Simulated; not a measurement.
Consider Au in the fcc (Cu type) structure (space group Fm-3m, No. 225; a = 4.157 Å).

The other end (x = 1) is Cu in the fcc (Cu type) structure (space group Fm-3m, No. 225): 11.96 Å³/atom, gap zero.

Level of theory: plane-wave PAW DFT at the PBE level (unnamed code 420 eV), no spin-orbit coupling.

One thing is altered: Cu replaces 33.3 % of the Au, ordered in a cell of 3 atoms (starting symmetry I4/mmm) and fully relaxed.

Starting cell:

```
CuAu2
1.0
    0.00000    -1.99830    -1.99830
    0.00000    -1.99830     1.99830
   -5.99489     1.99830     0.00000
Cu Au
1 2
Direct
  0.00000   0.00000   0.00000
  0.33333   0.33333   0.66667
  0.66667   0.66667   0.33333
```

### Question
What happens to the mixing energy?

### Answer
The mixing energy is -0.04 eV/atom (to 0.01 eV only: unlike meshes or grids).

### Question
What does the calculation give for the deviation of the volume from the linear after the change?

### Answer
The deviation of the volume from the linear (Vegard-type) interpolation comes out as +0.3 %.

Each cell is one ordered arrangement of few atoms, which overstates ordering effects compared with a random alloy. No phonon test of stability was made. All final runs are without spin polarisation.
